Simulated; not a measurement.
System: Ti vacancy in rock-salt TiN (neutral cell). The step: a nearby Ti atom hops onto the vacant site; the atom moves 2.84 Å along (0.00, -0.47, -0.47) of the unit cell; the moving atom starts with neighbours 2 N at 2.07, 2 N at 2.12, 2 N at 2.18 Å and ends with 2 N at 2.07, 2 N at 2.12, 2 N at 2.18 Å. A PBE band (plane-wave PAW, a 2×2×2 k-point mesh shifted by half a step, 64 host sites, 47 SCF runs with any check of the saddle's order, static, no finite-size correction) gives a forward barrier of 3.48 eV. The saddle point's order was not checked, and it lies on a symmetry element of the cell, where a band can be held. Forms of the defect that were not tried may lie lower.

Single points at the band's start and saddle point can refine it. Rough cost of one point, in units of the band's mean SCF on the same machine:

```json
[
 {"Level": "PBE, a 4×4×4 k-point mesh shifted by half a step", "Cost of one point": "about 7"},
 {"Level": "r2SCAN at 500 eV, a 2×2×2 k-point mesh shifted by half a step", "Cost of one point": "about 3"}
]
```

Problem. Which of these move the barrier by more than 0.1 eV, and how far does each move it?

Solution. PBE, a 4×4×4 k-point mesh shifted by half a step: +0.25 eV; r2SCAN at 500 eV, a 2×2×2 k-point mesh shifted by half a step: -0.01 eV. Each functional is compared with PBE at the same k-points.

The program is a first-principles code.
